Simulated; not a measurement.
Effect of Ga interstitial (started 2.45 Å from the nearest host atom) on GaAs

Start from an 8-atom supercell of GaAs in the zinc blende structure (space group F-43m, No. 216; a = 5.667 Å) at its relaxed geometry.

It is then changed as follows: a neutral Ga interstitial (started 2.45 Å from the nearest host atom), atoms relaxed at fixed cell, starting from a slightly rattled geometry.

Method: r2SCAN, no spin-orbit coupling. Settings: 4×4×4 k-points, 0.01 eV Fermi–Dirac smearing.

```yaml
pressure: 11.0 GPa (base 0.0 GPa)
largest_displacement_of_a_host_atom_from_its_site_in_the_perfect_cell: 0.08 Å
final_site_of_the_added_atom: 4 As at 2.53 Å (tetrahedral)
```

Final structure:

```
CELL_PARAMETERS angstrom
     -5.66670     0.00000     0.00000
      0.00000     0.00000     5.66670
      0.00000     5.66670     0.00000
ATOMIC_POSITIONS crystal
  As 0.25850 0.74279 0.75799
  As 0.74166 0.74306 0.24107
  As 0.74224 0.25876 0.75658
  As 0.25858 0.26002 0.24029
  Ga 0.00011 0.00116 0.99925
  Ga 0.49947 0.00108 0.49891
  Ga 0.50099 0.50092 0.99869
  Ga 0.00058 0.50135 0.49914
  Ga 0.00102 0.00087 0.49850
```

Other magnetic orders, which the real material may have, were not ruled out. In so small a cell the defect repeats every few ångströms: this is an ordered compound, not a dilute defect. A case with no gap was solved on a k-mesh chosen for an insulator, which is coarse for it. Seeded moments were not kept for Ga interstitial (started 2.45 Å from the nearest host atom). The defect cell is spin-polarised and ends with 0.0 μB.
